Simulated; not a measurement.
The reference is HfO$_{2}$ in the fluorite structure (space group Fm-3m, No. 225; a = 5.098 Å). Axes: x, y, z lie along the cube axes.

The values are results of Kohn–Sham DFT with the PBE functional, run with PAW and 420 eV plane waves, without spin-orbit coupling, earlier PAW set, not measurements.

A first run, uniaxial strain ε_yy = +0.79 %, gives secant values C11 ≈ 540 GPa and C12 ≈ 93 GPa from its stress. A second run applies isotropic strain −1.78 %.

Task: What does linear elasticity predict for the bulk modulus −ΔP/(ΔV/V₀) in the second run, and what does the run give?

Result: Linear elasticity: (C11 + 2 C12)/3 = 240 GPa. The run gives 280 GPa; any difference comes from nonlinear terms at these strains and numerical noise.

Whether these cells are dynamically stable was not tested. This is not the structure that HfO2 has at room temperature and ambient pressure.
